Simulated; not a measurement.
# A short convergence ladder for MoTe₂ (P3m1, 6 atoms in the cell)

```
MoTe2
1.0
    1.76528    -3.05755     0.00000
    1.76528     3.05755     0.00000
    0.00000     0.00000    14.00188
Te Mo
4 2
Cartesian
  1.76528   1.01919  12.35765
  1.76528  -1.01919   5.30671
  1.76528  -1.01919   1.69423
  1.76528   1.01919   8.69517
  1.76528   1.01919   3.50047
  1.76528  -1.01919  10.50141
```

Base method: LDA (PW92), default PAW files made with PBE (plane waves).

Base settings: basis.ecutwfc = 420 eV; kpoints.mp_grid.grid = 8 8 2; hamiltonian.xc = lda; hamiltonian.pseudopotentials = {kind: paw} (the program's default PAW files); scf.occupations.method = fermi_dirac; scf.occupations.width = 0.01 eV.

**The width of Fermi-Dirac smearing**

The mesh stays at the base's, so the ladder's end is converged at best in this setting alone.

This crystal is a semiconductor, so narrow widths don't need the finer meshes that they need in metals.

Only energies are tabulated; pressure and forces also change at wide widths and settle at narrow ones.

| scf.occupations.width | free energy less the last step's (meV/atom) | energy extrapolated to zero width less the last step's (meV/atom) |
|---|---|---|
| 1 eV | -990.92 | 170.58 |
| 0.5 eV | -158.71 | 78.67 |
| 0.2 eV | -5.59 | 6.83 |
| 0.1 eV | -0.15 | 0.31 |
| 0.02 eV | 0.00 | 0.00 |

Widest scf.occupations.width that holds the energy extrapolated to zero width within 2 meV/atom of the last step, with all finer ones: 0.1 eV; the step before is off by 6.8 meV/atom.

Widest scf.occupations.width that holds the free energy within 2 meV/atom of the last step, with all finer ones: 0.1 eV; the step before is off by 5.6 meV/atom.

On the base run: the starting cell has typed, rounded lattice constants, without a prior relaxation at this level. Its lattice was rescaled by up to half a per cent. One atom was moved a little off its site on purpose. Spin polarisation is off. In the base run, with a pressure of about -5 GPa the cell is away from its equilibrium volume at this level. The program's pressure includes its estimate of the finite-basis (Pulay) stress.

Keys are those of the program.
